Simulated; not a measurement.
An input (r2SCAN, spin-orbit coupling left out):

Input:
```yaml
crystal:
  lattice:
    - [4.3647396973, 0, 0]
    - [0, 10.8727305784, 0]
    - [0, 0, 5.1956214435]
  atoms:
    - { symbol: Te, position: [0, 0.0765241733, 0.7354276405] }
    - { symbol: Te, position: [0.5, 0.9234758267, 0.2354276405] }
    - { symbol: Te, position: [0, 0.6643780707, 0.8736648415] }
    - { symbol: Te, position: [0.5, 0.3356219293, 0.3736648415] }
    - { symbol: Be, position: [0.5, 0.1032431052, 0.5051573159] }
    - { symbol: Be, position: [0, 0.8967568948, 0.0051573159] }
    - { symbol: Sr, position: [0.5, 0.6418903066, 0.3857502021] }
    - { symbol: Sr, position: [0, 0.3581096934, 0.8857502021] }
basis: { ecutwfc: 500, ecutrho_ratio: 4, xc_grid: 2, fft_grid_basis: typed }
kpoints: { mp_grid: { grid: [8, 3, 7] } }
hamiltonian:
  xc: r2scan
  dispersion: none
  pseudopotentials: { kind: paw }
scf: { occupations: { method: fermi_dirac, width: 0.05 }, convergence: { dr2_threshold: 0.0000000008 } }
output: { forces: true, stress: true }
checkpoint: { write: state.ck, write_every: 1000 }
```

Which symmetry and how many k-points will the program report, and about how many plane waves at Γ?

Space group Pmn21 (ITA 31) with 4 operations, k-points 40 of 168, and 6279 plane waves at Γ.

Each cell is one ordered arrangement of few atoms, which overstates ordering effects compared with a random alloy. Whether these cells are dynamically stable was not tested. The cell was made from BeTe by this change: x(Sr) = 0.5, 8 atoms, Pmn2_1. Under x(Sr) = 0.5, 8 atoms, Pmn2_1 the cell changed shape so far that it is another structure.
